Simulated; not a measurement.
**Alloy series in W2C**

Consider W2C (space group P-3m1, No. 164; a = 3.035 Å, c = 4.656 Å).

The other end (x = 1) is MoW2 (space group P-3m1, No. 164; a hypothetical phase, not in the database extracts checked): 16.04 Å³/atom, gap zero; real Mo–W alloys are bcc, so this end, held in the parent's symmetry, is not the ground state, and mixing energies against it are too low to judge stability.

Mo replaces a fraction x of C, a hypothetical substitution (in real carbides Mo takes the place of W); each row is one arrangement (x, atoms in the cell, starting space group or random), fully relaxed.

Computed with plane-wave PAW DFT at the PBE-D3(BJ) level (unnamed code 420 eV), spin-orbit coupling left out.

Notes on the quantities. mixing energy: to 0.01 eV only: unlike meshes or grids; against an end that may be hypothetical.

```tsv
variant	mixing energy	volume per atom
base	–	12.38 Å³
x(Mo) = 0.25, 12 atoms, P-1	+0.23 eV/atom	13.59 Å³
x(Mo) = 0.5, 12 atoms, C2/c	[?]	[?]
x(Mo) = 0.5, 6 atoms, P2/m	+0.07 eV/atom	14.42 Å³
x(Mo) = 0.5, 12 atoms, P-3m1	+0.01 eV/atom	14.23 Å³
```

Problem. What belongs in the blanks?

Solution. 
- x(Mo) = 0.5, 12 atoms, C2/c, mixing energy: +0.20 eV/atom
- x(Mo) = 0.5, 12 atoms, C2/c, volume per atom: 14.51 Å³

Each cell is one ordered arrangement of few atoms, which overstates ordering effects compared with a random alloy. No phonon test of stability was made. All final runs are without spin polarisation. MoW2 changed shape or symmetry markedly on relaxing and may have left the parent's structure type. Under x(Mo) = 0.25, 12 atoms, P-1, x(Mo) = 0.5, 12 atoms, C2/c and x(Mo) = 0.5, 6 atoms, P2/m and more the cell changed shape so far that it is another structure. The D3 term's C6 switches between coordination references near this geometry, which can add small steps to energies.
